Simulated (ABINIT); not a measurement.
Input and output of a self-consistent single point for a sheet of CdI₂ (3 atoms in the cell) (ABINIT)

Level of theory: PBE, PAW (JTH v2.0 PBE PAW) (plane waves; ABINIT 10.0.3).

The input file:

```
# CdI2, JTH v2.0 PBE PAW
pp_dirpath "./"
pseudos "Cd.GGA_PBE-JTH.xml, I.GGA_PBE-JTH.xml"
acell 4.2400000000 4.2400002494 17.4473560000 Angstrom
rprim
         1.0000000000    0.0000000000    0.0000000000
        -0.4999999706    0.8660254208    0.0000000000
         0.0000000000    0.0000000000    1.0000000000
natom 3
ntypat 2
znucl 48 53
typat 1 2 2
xcart
         0.2066968829    0.1158809003   16.6345547475
        -0.1784730673    4.5097307506   19.6005351766
         3.9779995749    2.3133574740   13.2209967342
ecut 20
pawecutdg 40
pawxcdev 0
occopt 3
tsmear 0.00367493
nband 18
kptopt 1
ngkpt 6 6 1
nshiftk 1
shiftk 0 0 0
nstep 80
toldfe 1.0e-09
diemac 20
prtwf 0
prtden 0
```

Output (repeated stretches shortened):

```
 Symmetries : space group P1 (#  1); Bravais aP (primitive triclinic)

 -outvars: echo values of preprocessed input variables --------
            acell      8.0124388034E+00  8.0124392747E+00  3.2970724583E+01 Bohr
           diemac      2.00000000E+01
             ecut      2.00000000E+01 Hartree
              ixc     -101130
         kptrlatt        6    0    0      0    6    0      0    0    1
          kptrlen      4.80746328E+01
            natom           3
            nband          18
            ngfft          36      36     135
          ngfftdg          48      48     192
             nkpt          20
            nstep          80
             nsym           1
           ntypat           2
           occopt           3
        pawecutdg      4.00000000E+01 Hartree
         pawxcdev           0
            rprim      1.0000000000E+00  0.0000000000E+00  0.0000000000E+00
                      -4.9999997060E-01  8.6602542080E-01  0.0000000000E+00
                       0.0000000000E+00  0.0000000000E+00  1.0000000000E+00
          spgroup           1
           toldfe      1.00000000E-09 Hartree
           tsmear      3.67493000E-03 Hartree
            typat      1  2  2
           useylm           1
             xred      3.4146999852E-02  1.6699999931E-02  5.0452499779E-01
                       3.0268199867E-01  6.4991299713E-01  5.9448299740E-01
                       6.6317099710E-01  3.3338599852E-01  4.0099199825E-01
            znucl       48.00000   53.00000

== DATASET  1 ==================================================================

 Real(R)+Recip(G) space primitive vectors, cartesian coordinates (Bohr,Bohr^-1):
 R(1)=  8.0124388  0.0000000  0.0000000  G(1)=  0.1248059  0.0720567  0.0000000
 R(2)= -4.0062194  6.9389761  0.0000000  G(2)=  0.0000000  0.1441135  0.0000000
 R(3)=  0.0000000  0.0000000 32.9707246  G(3)=  0.0000000  0.0000000  0.0303299
 Unit cell volume ucvol=  1.8331103E+03 bohr^3
 Angles (23,13,12)=  9.00000000E+01  9.00000000E+01  1.19999998E+02 degrees

 Coarse grid specifications (used for wave-functions):

 getcut: wavevector=  0.0000  0.0000  0.0000  ngfft=  36  36 135
         ecut(hartree)=     20.000   => boxcut(ratio)=   2.01881

 Fine grid specifications (used for densities):

 getcut: wavevector=  0.0000  0.0000  0.0000  ngfft=  48  48 192
         ecut(hartree)=     40.000   => boxcut(ratio)=   2.04540

   4.99463825E+03                                ecore*ucvol(ha*bohr**3)

_setup2: Arith. and geom. avg. npw (full set) are    7831.361    7831.298

--- !BeginCycle
solver: {iscf: 17, nstep: 80, nline: 4, wfoptalg: 10, }
tolerances: {toldfe: 1.00E-09, }
...

     iter   Etot(hartree)      deltaE(h)  residm     nres2
 ETOT  1  -70.830866608968    -7.083E+01 8.864E-02 2.044E+00
 ETOT  2  -70.943351776318    -1.125E-01 4.346E-03 6.257E-01
 ETOT  3  -70.941285549887     2.066E-03 3.671E-03 1.039E-01
 ETOT  4  -70.941189688534     9.586E-05 4.464E-04 1.293E-02
 ETOT  5  -70.941174341347     1.535E-05 4.696E-04 7.062E-04
 ETOT  6  -70.941176972939    -2.632E-06 1.731E-04 1.759E-04
   [... 19 lines left out ...]
 ETOT 26  -70.941200463416    -5.380E-09 1.140E-06 3.229E-10
 ETOT 27  -70.941200464689    -1.273E-09 1.823E-06 2.591E-10
 ETOT 28  -70.941200466777    -2.088E-09 9.967E-07 1.584E-10
 ETOT 29  -70.941200467763    -9.864E-10 1.571E-06 1.142E-10
 ETOT 30  -70.941200468578    -8.151E-10 8.699E-07 7.334E-11

 At SCF step   30, etot is converged :
  for the second time, diff in etot=  8.151E-10 < toldfe=  1.000E-09

 Cartesian components of stress tensor (hartree/bohr^3)
  sigma(1 1)= -3.18330708E-05  sigma(3 2)= -3.55580144E-06
  sigma(2 2)= -3.84430633E-05  sigma(3 1)= -4.94894602E-06
  sigma(3 3)= -2.93096032E-05  sigma(2 1)=  5.61931726E-06

 ----iterations are completed or convergence reached----

 reduced coordinates (array xred) for    3 atoms
       0.034146999852      0.016699999931      0.504524997794
       0.302681998674      0.649912997128      0.594482997402
       0.663170997099      0.333385998522      0.400991998248
 cartesian forces (eV/Angstrom) at end:
    1     -0.37662595619016    -0.23209597322811    -0.85118117526164
    2      0.27424500048506     0.17655682675959     0.89519370493647
    3      0.10238095570510     0.05553914646852    -0.04401252967483
 frms,max,avg= 4.5258308E-01 8.9519370E-01   7.002E-05 -9.351E-05  6.893E-05 e/A
 length scales=  8.012438803435  8.012439274733 32.970724582959 bohr
              =  4.240000000000  4.240000249400 17.447356000000 angstroms
 Fermi (or HOMO) energy (hartree) =  -0.13320   Average Vxc (hartree)=  -0.14153
 Eigenvalues (hartree) for nkpt=  20  k points:
 kpt#   1, nband= 18, wtk=  0.02778, kpt=  0.0000  0.0000  0.0000 (reduced coord)
  -0.63271   -0.60019   -0.46533   -0.46256   -0.45884   -0.45594   -0.45589   -0.30604
  -0.21375   -0.20656   -0.19804   -0.18079   -0.17622   -0.07644   -0.01638    0.02758
   0.03911    0.04545
      occupation numbers for kpt#   1
   2.00000    2.00000    2.00000    2.00000    2.00000    2.00000    2.00000    2.00000
   2.00000    2.00000    2.00000    2.00000    1.99998    0.00000    0.00000    0.00000
   0.00000    0.00000
 prteigrs : prtvol=0 or 1, do not print more k-points.

--- !EnergyTerms
comment             : Components of total free energy in Hartree
kinetic             :  1.97310331069044E+01
hartree             :  1.23305909863842E+02
xc                  : -1.17194298299992E+01
Ewald energy        :  5.99423609132253E+01
psp_core            :  2.72467953956256E+00
local_psp           : -2.63518998531555E+02
spherical_terms     : -1.40675851265946E+00
internal            : -7.09412034506792E+01
'-kT*entropy'       : -1.67877245324368E-07
total_energy        : -7.09412036185565E+01
total_energy_eV     : -1.93040832315496E+03
...

-Cartesian components of stress tensor (GPa)         [Pressure=  9.7664E-01 GPa]
- sigma(1 1)= -9.36561120E-01  sigma(3 2)= -1.04615273E-01
- sigma(2 2)= -1.13103378E+00  sigma(3 1)= -1.45602994E-01
- sigma(3 3)= -8.62318152E-01  sigma(2 1)=  1.65325994E-01

 Calculation completed.
```

The run converged in 30 iterations.

The starting cell was generated: these elements placed on a structure prototype, without a prior relaxation; it need not be a known phase or ordering of this composition. Its atoms were displaced at random.

Cost on one core of a shared machine: roughly 7 min.
